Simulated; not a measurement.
Starting structure for H2O on the (0001) surface of wurtzite GaN (2x2 with 3 H on 4 top atoms; a constructed slab, bottom: 3 H on 4 bottom sites), one in a cell of 36 Å², started at the site 'top H'.

Host crystal: wurtzite GaN, with a band gap (PBE, scalar-relativistic without spin-orbit coupling).

```
CELL_PARAMETERS angstrom
      6.43695     0.00000     0.00000
     -3.21848     5.57456     0.00000
      0.00000     0.00000    33.00000
ATOMIC_POSITIONS crystal
  N  0.33363 0.16637 0.32521
  N  0.83273 0.16637 0.32520
  N  0.33363 0.66727 0.32520
  N  0.83333 0.66667 0.32295
  Ga 0.16665 0.33335 0.34415
  Ga 0.67412 0.34820 0.34302
  Ga 0.15180 0.82588 0.34302
  Ga 0.67409 0.82591 0.34303
  N  0.16667 0.33333 0.40304
  N  0.66667 0.33333 0.40304
  N  0.16667 0.83333 0.40304
  N  0.66667 0.83333 0.40304
  Ga 0.33333 0.16667 0.42262
  Ga 0.83333 0.16667 0.42262
  Ga 0.33333 0.66667 0.42262
  Ga 0.83333 0.66667 0.42262
  N  0.33312 0.16688 0.48213
  N  0.83356 0.16649 0.48230
  N  0.33351 0.66644 0.48230
  N  0.83313 0.66687 0.48236
  Ga 0.16689 0.33311 0.50215
  Ga 0.66624 0.33318 0.50199
  Ga 0.16682 0.83376 0.50199
  Ga 0.66670 0.83330 0.50237
  N  0.16712 0.33288 0.56158
  N  0.66570 0.33280 0.56148
  N  0.16720 0.83430 0.56148
  N  0.66662 0.83338 0.56251
  Ga 0.33338 0.16662 0.58276
  Ga 0.83586 0.17189 0.58136
  Ga 0.32811 0.66414 0.58136
  Ga 0.83596 0.66404 0.58131
  N  0.33336 0.16664 0.64136
  N  0.83547 0.17096 0.64146
  N  0.32904 0.66453 0.64146
  N  0.83552 0.66448 0.64142
  Ga 0.16912 0.33088 0.66457
  Ga 0.66182 0.33092 0.66457
  Ga 0.16908 0.83818 0.66457
  Ga 0.66670 0.83330 0.64964
  H  0.33203 0.16797 0.29412
  H  0.83594 0.16797 0.29411
  H  0.33203 0.66406 0.29411
  H  0.16612 0.33388 0.71184
  H  0.66790 0.33411 0.71184
  H  0.16589 0.83210 0.71184
  O  0.16612 0.33388 0.74821
  H  0.32839 0.47201 0.75275
  H  0.19026 0.19576 0.75275
```

Level of theory: PBE (plane waves to 420 eV, PAW).

Set-up: 49 atoms, 13.8 Å thick at the start with caps and adatoms under the adsorbate (thin: gaps and levels are the slab's own); mesh 4x4x1; 0.01 eV smearing; dipole correction on; 23 atoms held, the rest relaxed; no symmetry held; no spin, no spin-orbit, no U, no dispersion correction. Held atoms (counted from 1): 1, 2, 3, 4, 5, 6, 7, 8, 9, 10, 11, 12, 13, 14, 15, 16, 17, 18, 19, 20, 41, 42, 43.

Q: Which atoms move most when this structure relaxes, how far, and what energy is gained?

A: the energy falls by 2.92 eV. At the end it is bonded to Ga. In PBE it is, or lies within 0.03 eV of, the lowest of the starts that converged. Moves over a fifth of the largest (Å, atoms counted from 1):

```
atom     Δx     Δy     Δz
----  -----  -----  -----
H48   -1.98  -2.45  -0.90
O47   -1.28  -2.63  -0.99
H49   -0.92  -2.05  -1.01
```

Path of the relaxation:

```csv
step,E − E_final (eV)
1,2.916
7,1.034
12,0.918
21,0.898
27,0.845
33,0.676
38,0.188
45,0.000
```
